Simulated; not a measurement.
```xyz
16
Lattice="0.0000 4.5339 4.5339 4.5211 0.0037 4.5301 4.5211 4.5301 0.0037" Properties=species:S:1:pos:R:3 pbc="T T T"
Ta     0.0000     0.0000     0.0000
Zr     2.2606     2.2651     0.0019
Zr     2.2606     0.0019     2.2651
Ta     4.5211     2.2669     2.2669
Ta     0.0000     2.2669     2.2669
Ta     2.2606     4.5320     2.2688
Ta     2.2606     2.2688     4.5320
Ta     4.5211     4.5339     4.5339
C      2.2606     2.3061     2.3061
C      4.4836     4.5320     2.2688
C      4.4836     2.2688     4.5320
C      6.7817     4.5730     4.5730
C      2.2606     4.4947     4.4947
C      4.5587     6.7989     4.5357
C      4.5587     4.5357     6.7989
C      6.7817     6.7616     6.7616
```

The mixing enthalpy is taken against the end members in the rock salt type, relaxed in the same cell and mesh.

Calculation: PBE (plane waves to 420 eV, PAW). Spin–orbit coupling is left out; the runs are not spin-polarised. Its k-point mesh 5×5×5, Fermi–Dirac width 0.05 eV.

**Question.** Give the composition and order of this alloy cell, and its volume, bond lengths and mixing enthalpy.

**Answer.** A 16-atom cell of (Zr,Ta)C started in the rock salt structure, site fractions Zr 0.250, Ta 0.750, short-range order -0.11 in the first shell of the mixed sites (0 is random, a negative value favours unlike neighbours), space group Cmmm at the end, an ordered arrangement that its symmetry holds.
```
Quantity                                                                                                Value
----------------------------------------------------------  -------------------------------------------------
volume per atom                                                                                      11.60 Å³
C–Ta bonds                                                       2.251 Å on average, from 2.223 to 2.265 (36)
C–Zr bonds                                                       2.302 Å on average, from 2.298 to 2.305 (12)
mixing enthalpy per site of the mixed sublattice                                                      -38 meV
departure of the mean lattice parameter from Vegard's line                                       under 0.15 %
```
